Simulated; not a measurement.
Step by step: formation energy of the neutral V_Mg in MgO (rock salt, Fm-3m)

Subject: the formation energy of the neutral V_Mg in MgO (rock salt, Fm-3m). Reaction: 32 MgO (rock salt) → cell A + Mg (hcp).

A: a supercell of 64 sites of MgO (rock salt, Fm-3m) with one empty Mg site amid 6 O; partly filled levels (a metallic host or states in the gap) with PBE; run without spin at both levels, in a cubic structure that spreads the two holes evenly over the six O. The real neutral vacancy has unpaired spins, with holes localised on O neighbours, so the formation energies below belong to a higher, non-magnetic state and are upper estimates at each level.

Method: PAW, neutral cells at 0 K with nuclei at rest, on structures from PBE. The program runs with its PAW set soft_1. Other levels take these structures. The lattices are those relaxed with PBE, so at other levels the solids can be strained, which adds to the spread. Larger cells are relaxed from a start prepared with the learned potential CHGNet, on a coarser mesh till forces fall under 0.03 eV/Å, which some starts already meet. A dispersion term (D3(BJ), or D4 for r2SCAN) was computed beside these levels and is taken off wherever the name lacks it. Space groups of crystals are read within 0.01 Å. Mesh and cell size may move defect energies by 0.1 eV or more. The value holds for the reservoirs listed; other chemical potentials shift it.

Total energies of the cells in eV, at zero smearing width. They compare only within one column; the weights balance every element.

```csv
cell,atoms,weight,r2SCAN,PBE+D3(BJ)
A: MgO:V_Mg,63,+1,-78010.31317,-77897.81721
Mg (hcp),2,+1/2,-3852.80982,-3848.17241
MgO (rock salt),64,−1,-79945.99212,-79830.66170
```

r2SCAN: (-78010.31317) + 1/2 × (-3852.80982) − (-79945.99212) = 9.274 eV.

PBE+D3(BJ): (-77897.81721) + 1/2 × (-3848.17241) − (-79830.66170) = 8.758 eV.

What follows from the r2SCAN value: The value above is the Mg-rich limit, with Mg (hcp) as reservoir. The host forms with -2.96 eV/atom at this level, so before it gives way to its other element Δμ(Mg) can go down to -2.96 × 2 = -5.92 eV (other compounds may narrow the range). The defect releases 1 Mg, so the Mg-poor limit is 9.27 + 1 × (-5.92) = 3.35 eV.
